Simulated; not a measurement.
Base system: Yb in the fcc (Cu type) structure (space group Fm-3m, No. 225; a = 5.069 Å). Axes: x, y, z lie along the cube axes.

Calculations: PBEsol, no spin-orbit coupling.

Before the change:

| Quantity | Result |
|---|---|
| Pressure | 0.0 GPa |
| Shortest interatomic distance | 3.584 Å |

Now apply this change: uniaxial strain ε_yy = −0.80 %, all other strain components held at zero; the atoms relax in the strained cell.

### Question
What does the calculation give for the pressure after the change?

### Answer
The pressure (mean of the normal stresses, compression positive) goes from zero to 0.2 GPa.

### Question
Estimate the effect on the shortest interatomic distance.

### Answer
The shortest interatomic distance decreases by 0.014 Å (3.584 Å → 3.570 Å).

### Question
Estimate the effect on the energy relative to the base.

### Answer
The energy is nearly the same.

The state of the 4f shell was not checked for lower solutions. Whether these cells are dynamically stable was not tested. Starting moments died away, wholly or in part, for the base; another magnetic solution may exist. The final runs are not spin-polarised.
